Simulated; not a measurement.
# The (311) surface of diamond in its 1x1 cell, relaxed from an ideal cut (the real face may reconstruct), outermost plane spacing 0.81 Å in the ideal cut

Method: PBE (plane waves to 420 eV, PAW).

Model: 22-atom slab, 11.6 Å thick at the start, 10x6x1 mesh, Fermi-Dirac 0.025 eV, dipole correction, all atoms relaxed; held to the part of the start's symmetry that mesh and held atoms allow; no spin (no spin-polarised run to compare, though such a face may carry moments), no spin-orbit, no U. The slab shows no gap on its mesh.

* **surface energy (mean of both faces)**: 6.78 J/m²
* **surface energy before relaxation**: 8.38 J/m²
* **work function of the top face**: 5.02 eV
* **ionisation potential (bulk valence edge below the top vacuum level)**: 6.30 eV
* **energy released by relaxation**: 2.11 eV
* **cost**: roughly 4 core-minutes
